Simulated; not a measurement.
# wurtzite ZnS (P6_3mc): a fit under biaxial stress in the basal plane (tension)

Cell and atoms relaxed with PBEsol to each stress σ (compression positive); gaps by PBE with spin-orbit coupling, rigid bands (plane waves, PAW). Unloaded cell: a = 3.7821 Å, b = 3.7821 Å, c = 6.2078 Å, α = 90.00°, β = 90.00°, γ = 120.00°.

```
σ (GPa)  strain along basal x (%)  gap (eV)
-------  ------------------------  --------
0                               0     2.275
-1.00                        0.64     2.264
-2.00                        1.32     2.234
-4.00                        2.77     2.100
```

Task: Fit E_g = 2.275 eV + aσ + bσ² and ε = cσ + dσ² to the loaded rows by least squares.

Result: a = -0.00170 eV/GPa, b = -0.0114 eV/GPa²; c = -0.626 %/GPa, d = 0.0167 %/GPa².

Task: One run was withheld, at σ = -3.00 GPa. Predict its gap and its strain along basal x, then set them beside the run.

Result: E_g = 2.275 + (-0.00170)(-3.00) + (-0.0114)(-3.00)² = 2.178 eV and ε = (-0.626)(-3.00) + (0.0167)(-3.00)² = 2.03 %. The run gave 2.170 eV and 2.03 %, misses of 0.008 eV and 0.00 percentage points.

Gaps are resolved to about 0.01 eV; third decimals are kept for the arithmetic. Every relaxation keeps the wurtzite phase (space group P6_3mc under this load), so a transition, a distortion that breaks the symmetry or fracture can't show.

ZnS (P6_3mc) is not the form stable at room temperature and pressure; it is a metastable, high-pressure, high- or low-temperature or hypothetical form.
